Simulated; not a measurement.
Tl2Se (model structure, started from the fluorite type, Fm-3m, No. 225, 3 atoms in the cell), treated with HSE06 (plane waves, PAW).

Settings: plane-wave cutoff 460 eV, 6×6×6 k mesh, Fermi–Dirac smearing 0.05 eV, scalar-relativistic PAW data made under PBE.

Cell (relaxed with PBEsol):

```cif
data_SeTl2
_chemical_formula_sum 'Se1 Tl2'
_space_group_name_H-M_alt 'P 1'
_space_group_IT_number 1
_cell_length_a 5.18727
_cell_length_b 5.18727
_cell_length_c 5.18727
_cell_angle_alpha 60.000
_cell_angle_beta 60.000
_cell_angle_gamma 60.000
loop_
_space_group_symop_operation_xyz
  'x, y, z'
loop_
_atom_site_label
_atom_site_type_symbol
_atom_site_fract_x
_atom_site_fract_y
_atom_site_fract_z
_atom_site_occupancy
Se1 Se 0.00000 0.00000 0.00000 1
Tl1 Tl 0.25000 0.25000 0.25000 1
Tl2 Tl 0.75000 0.75000 0.75000 1
```

Q: Give the computed band gap, smallest direct gap on the k points sampled and Γ–Γ gap.

A: 
band gap: 0.69 eV (on the SCF k mesh)
smallest direct gap on the k points sampled: 0.77 eV
Γ–Γ gap: 3.62 eV

Note: PBE has no gap here, and a hybrid on a coarse mesh can open a false one; the relaxation could raise the start's symmetry but not lower it, so the cell can be a saddle point; cell and atoms aren't relaxed at this level (pressure 2.2 GPa).

Spin–orbit coupling is not included; with these elements it can move the gap by several tenths of an eV or more.

A model structure was made by putting elements into a prototype or built by hand; it is no filed structure, need not be a known phase, and can be a saddle point held by its symmetry.

The program is a code for electronic structure.
